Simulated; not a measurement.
Cu: energy against volume

Cu (fcc, Fm-3m, 11.315 Å³/atom at rest, cube axes along x, y and z) under an equal strain ε along all three axes. PBEsol in a plane-wave DFT program (PAW, default set), 420 eV, 32×32×32 Γ-centred mesh, Fermi-Dirac smearing 0.10 eV; ions are relaxed within the symmetry of each cell.

Here V stands for volume and E for E less E0.

| volume (Å³/atom) | E less E0 (meV/atom) | pressure (GPa) |
|---|---|---|
| 10.650 | 22.94 | 11.84 |
| 10.814 | 12.60 | 8.52 |
| 10.979 | 5.45 | 5.46 |
| 11.147 | 1.31 | 2.62 |
| 11.315 | 0.00 | -0.01 |
| 11.486 | 1.37 | -2.43 |
| 11.658 | 5.25 | -4.67 |
| 11.832 | 11.50 | -6.72 |
| 12.008 | 19.98 | -8.61 |
| 12.365 | ? | ? |

Problem. Fit E against V with the third-order Birch-Murnaghan form, a cubic in V^(-2/3), and predict the withheld value at V = 12.365.

Solution. With u = V^(-2/3) - 0.199, the rows have u = 0.007586, 0.005492, 0.003438, 0.001399, -0.000590, -0.002564, -0.004501, -0.006413, -0.008299. Least squares gives E = 0.108 + 374.85·u + 340878·u² + 860117·u³. Residuals (row less fit): -0.004, 0.009, -0.011, 0.008, -0.005, -0.003, 0.002, 0.004, -0.003; standard error 0.008 (degrees of freedom: 5). Its minimum lies at u = -0.000551, so V0 = (0.198449)^(-3/2) = 11.31. There d²E/du² = 678900 and d³E/du³ = 5161000, so B0 = (4/9) × 11.31^(-7/3) × 678900 × 0.160218 = 168 GPa (the last factor turns the table's units into GPa). At the withheld row, u = -0.011988, so E = 0.108 + 374.85 × (-0.011988) + 340878 × (-0.011988)² + 860117 × (-0.011988)³ = 43.121 meV/atom. The calculation gives 43.09 meV/atom, 0.031 meV/atom below the prediction (0.1 % of the range of E in the table). The row lies outside the fitted rows, so this is an extrapolation. From the scatter of the fitted rows alone, a prediction at this place has a standard error of 0.034 meV/atom, so the miss is 0.9 times that.

In a metal these values are sensitive to mesh and smearing; energies are taken to zero smearing, stresses follow the free energy. Other structures, which can take over under pressure, weren't tried. Rows are the converged runs of the series near zero and its far end; series whose fitted rows scatter by over a few per cent of the range, as at a crossing or softening among them, aren't shown in this form.
